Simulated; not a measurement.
Start of a relaxation of fcc Au (1 1 1) on 4H silicon carbide (0 0 1) (film strained to the substrate, faces as cut), prepared with a machine-learned potential:

```yaml
crystal:
  lattice:
    - [3.09409, 0.00000, -0.01517]
    - [1.54704, 2.67956, -0.00615]
    - [1.13418, 1.35791, 30.14634]
  atoms:
    - { symbol: Si, position: [0.97336, 0.94829, 0.11286] }
    - { symbol: Si, position: [0.95552, 0.85855, 0.28062] }
    - { symbol: Si, position: [0.30154, 0.23503, 0.19677] }
    - { symbol: Si, position: [0.55913, 0.71764, 0.03045] }
    - { symbol: C, position: [0.96994, 0.91292, 0.17507] }
    - { symbol: C, position: [0.94277, 0.82996, 0.34326] }
    - { symbol: C, position: [0.29071, 0.20254, 0.25954] }
    - { symbol: C, position: [0.64547, 0.62448, 0.09095] }
    - { symbol: Si, position: [0.93079, 0.78100, 0.44841] }
    - { symbol: Si, position: [0.94894, 0.68366, 0.61732] }
    - { symbol: Si, position: [0.27310, 0.06706, 0.53260] }
    - { symbol: Si, position: [0.60772, 0.48601, 0.36443] }
    - { symbol: C, position: [0.93928, 0.74544, 0.51113] }
    - { symbol: C, position: [0.93258, 0.66260, 0.67983] }
    - { symbol: C, position: [0.28330, 0.02851, 0.59494] }
    - { symbol: C, position: [0.59875, 0.45831, 0.42719] }
    - { symbol: Au, position: [0.59742, 0.31145, 0.71440] }
    - { symbol: Au, position: [0.10065, 0.59440, 0.82013] }
    - { symbol: Au, position: [0.42142, 0.89506, 0.89175] }
    - { symbol: Au, position: [0.88332, 0.09085, 0.97415] }
```

The numbers are results of PBE (plane waves to 420 eV, PAW), not measurements. Spin–orbit coupling is left out; the runs are not spin-polarised. Its k-point mesh 12×12×1, Fermi–Dirac width 0.05 eV.

Held fixed: cell quantities a, b, gamma; free forces relaxed under 0.04 eV/Å.

Task: What does it relax into, and how much energy is released?

Result: The energy falls by 0.591 eV, and the end has space group P1.

```yaml
crystal:
  lattice:
    - [3.09345, 0.00019, -0.06449]
    - [1.54696, 2.67958, -0.01250]
    - [0.64950, 1.56434, 29.32278]
  atoms:
    - { symbol: Si, position: [0.86158, 0.00413, 0.10697] }
    - { symbol: Si, position: [0.91732, 0.88909, 0.27980] }
    - { symbol: Si, position: [0.22278, 0.27994, 0.19340] }
    - { symbol: Si, position: [0.50069, 0.72785, 0.02096] }
    - { symbol: C, position: [0.88254, 0.96105, 0.17168] }
    - { symbol: C, position: [0.93828, 0.84598, 0.34448] }
    - { symbol: C, position: [0.24383, 0.23673, 0.25830] }
    - { symbol: C, position: [0.52140, 0.68508, 0.08550] }
    - { symbol: Si, position: [0.97305, 0.77398, 0.45259] }
    - { symbol: Si, position: [0.02888, 0.65883, 0.62527] }
    - { symbol: Si, position: [0.33431, 0.04971, 0.53900] }
    - { symbol: Si, position: [0.61183, 0.49820, 0.36621] }
    - { symbol: C, position: [0.99406, 0.73080, 0.51729] }
    - { symbol: C, position: [0.04976, 0.61609, 0.68921] }
    - { symbol: C, position: [0.35541, 0.00627, 0.60402] }
    - { symbol: C, position: [0.63288, 0.45494, 0.43110] }
    - { symbol: Au, position: [0.72837, 0.25774, 0.72678] }
    - { symbol: Au, position: [0.09036, 0.53734, 0.80739] }
    - { symbol: Au, position: [0.45346, 0.81938, 0.88402] }
    - { symbol: Au, position: [0.81491, 0.10063, 0.96184] }
```
